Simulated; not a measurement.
Here is the system:

```xyz
2
Lattice="-0.0378 2.6751 2.6751 2.6751 -0.0378 2.6751 2.6751 2.6751 -0.0378" Properties=species:S:1:pos:R:3 pbc="T T T"
Zn    -0.0067    -0.0067    -0.0067
S      1.3348     1.3348     1.3348
```

Method: PBE with spin-orbit coupling, rigid bands (plane waves, PAW). Condition of this run: biaxial stress in (111) of -2 GPa (compression positive) (the target of the relaxation). How the cell was made: cell and atoms relaxed with PBEsol, then loaded as said.

**Question.** Predict the electron conductivity mass at 300 K and light doping from the diagonal element σxx (n e² τ/σxx; x, y and z are equivalent).

**Answer.** 0.185 mₑ. The off-diagonal elements are small and negative, so electrons are slightly heavier along [111] than across it.

**Question.** Predict the hole conductivity mass at 300 K and light doping from the same element (n e² τ/σxx).

**Answer.** 0.65 mₑ. This hides a strong anisotropy: the off-diagonal elements are large and positive, so holes are much lighter along [111] than across it.

**Question.** And the band gap?

**Answer.** 2.07 eV at this level; semilocal functionals usually fall short of the measured gap.

Rigid bands, one relaxation time for all states, no polarons. Geometry: cell and atoms relaxed with PBEsol.
